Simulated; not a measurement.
**(MgTe)6/(HgSe)6 zinc blende (001) superlattice on MgTe (MgTe held in this type, which need not be the stable form)**

A (001) superlattice of 6 double layers of MgTe and 6 of HgSe (both in the zinc blende type), in-plane lattice that of MgTe; the cell holds Mg6Te6Hg6Se6; its two interfaces are unlike, and offsets are their mean (MgTe held in this type, which need not be the stable form). Offsets are the edge of HgSe less that of MgTe.

Levels used, each named beside its values: PBE (plane waves to 420 eV, PAW); HSE06 (plane waves to 420 eV, PAW); HSE06 with spin-orbit coupling (plane waves to 420 eV, PAW). Geometries and values that name no level are of the first. Values not marked SOC have no spin–orbit coupling. Its k-point mesh 7×7×1, Fermi–Dirac width 0.01 eV. HSE06 ran on meshes of its own (4×4×1, 4×4×3); its edges and gaps are taken over the mesh and over extra points off it, mostly where PBE has its edges.

period: 37.09 Å
in-plane lattice vector: 4.603 Å
strain of bulk HgSe held on this lattice, in plane and along the normal: +3.99 %, then -5.94 %
PBE gap of the superlattice over the mesh and listed points off it: 0.16 eV
HSE06 gap of the superlattice over the mesh and listed points off it: 0.58 eV
HSE06+SOC gap of the superlattice over the mesh and listed points off it: 0.47 eV
valence offset with the HSE06 line-up: +0.73 eV
valence offset (HSE06+SOC): +0.54 eV
conduction offset (HSE06+SOC): -2.28 eV
alignment (HSE06+SOC): type I (straddling)

```
CELL_PARAMETERS angstrom
      4.60327     0.00000     0.00000
      0.00000     4.60327     0.00000
      0.00000     0.00000    37.09401
ATOMIC_POSITIONS crystal
  Mg 0.00000 0.00000 0.99273
  Te 0.50000 0.00000 0.03639
  Mg 0.50000 0.50000 0.07998
  Te 0.00000 0.50000 0.12396
  Mg 0.00000 0.00000 0.16767
  Te 0.50000 0.00000 0.21164
  Mg 0.50000 0.50000 0.25538
  Te 0.00000 0.50000 0.29937
  Mg 0.00000 0.00000 0.34313
  Te 0.50000 0.00000 0.38709
  Mg 0.50000 0.50000 0.43087
  Te 0.00000 0.50000 0.47436
  Hg 0.00000 0.00000 0.52005
  Se 0.50000 0.00000 0.56028
  Hg 0.50000 0.50000 0.60003
  Se 0.00000 0.50000 0.63971
  Hg 0.00000 0.00000 0.67942
  Se 0.50000 0.00000 0.71919
  Hg 0.50000 0.50000 0.75884
  Se 0.00000 0.50000 0.79860
  Hg 0.00000 0.00000 0.83817
  Se 0.50000 0.00000 0.87794
  Hg 0.50000 0.50000 0.91767
  Se 0.00000 0.50000 0.95782
```
